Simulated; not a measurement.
```
CELL_PARAMETERS angstrom
     -0.00092     5.67358     5.68124
      5.68024    -0.00092     5.68124
      5.67932     5.67266     0.00000
ATOMIC_POSITIONS crystal
  Al 0.00232 0.00268 0.99180
  Ga 0.00180 0.00219 0.50278
  Al 0.00009 0.50009 0.99991
  Ga 0.99575 0.49575 0.50425
  Ga 0.50033 0.00033 0.99967
  Al 0.49478 0.99478 0.50522
  Ga 0.50219 0.50180 0.99323
  Al 0.50268 0.50232 0.50320
  As 0.12404 0.12537 0.12434
  P  0.12563 0.12478 0.62496
  As 0.12423 0.62617 0.12415
  As 0.12617 0.62423 0.62544
  As 0.62590 0.12394 0.12644
  As 0.62394 0.12590 0.62372
  As 0.62537 0.62404 0.12625
  P  0.62478 0.62563 0.62463
```

The mixing enthalpy is taken against the end members in the zinc blende type, relaxed in the same cell and mesh.

Level of theory: PBE (plane waves to 420 eV, PAW). Scalar-relativistic, without spin–orbit coupling; PBE gaps are too small against experiment. Its k-point mesh 4×4×4, Fermi–Dirac width 0.01 eV.

**Question.** Give the composition and order of this alloy cell, and its volume, bond lengths, mixing enthalpy and gap.

**Answer.** A 16-atom cell of (Al,Ga)(P,As) started in the zinc blende structure, site fractions Al 0.500, Ga 0.500, P 0.250, As 0.750, short-range order in the first shell -0.33 on the Al/Ga sites and -0.11 on the P/As sites (0 is random, a negative value favours unlike neighbours), space group C2 at the end.
The volume per atom is 22.89 Å³ and the Al–As bonds is 2.468 Å on average, from 2.455 to 2.484 (12). The As–Ga bonds comes out as 2.477 Å on average, from 2.465 to 2.492 (12) and the Al–P bonds comes out as 2.413 Å on average, from 2.405 to 2.421 (4). The Ga–P bonds is 2.425 Å on average, from 2.417 to 2.433 (4) and the mixing enthalpy per site of the first mixed sublattice comes out as 21 meV. The departure of the mean lattice parameter from Vegard's line is under 0.15 %, inside the noise of the relaxations. The PBE gap over the mesh and listed points off it is 1.00 eV.
